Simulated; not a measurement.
Relaxed 32-atom cells of (Zn,Cd)Se in the zinc blende type, of low symmetry and near-random order, with the end members in the same type and cell. The zinc blende type need not be the stable form of CdSe, so that mixing against the stable forms can cost more. Gaps are over the mesh and listed points off it. Left out are ordered and sheared cells and those that changed their type; one cell stands for each fraction.

Level of theory: PBE (plane waves to 420 eV, PAW). Spin–orbit coupling is left out; PBE gaps are too small against experiment.

```
cell       fraction of Cd  PBE gap (eV)
---------  --------------  ------------
ZnSe                    0          1.15
CdZn3Se4           0.2500      withheld
CdZnSe2            0.5000          0.73
Cd5Zn3Se8          0.6250          0.66
Cd3ZnSe4           0.7500          0.59
CdSe                    1          0.49
```

Problem. Fit y = y0 + (y1 − y0) x − b x (1 − x), with y0 and y1 the end rows to the rows shown by least squares, with x the second column and y the third, and predict the withheld row.

Solution. The fit gives b = 0.35, with a root-mean-square miss of 0.002 on the rows shown. At x = 0.2500 it predicts 0.92; the run gives 0.92, a miss of 0.00.
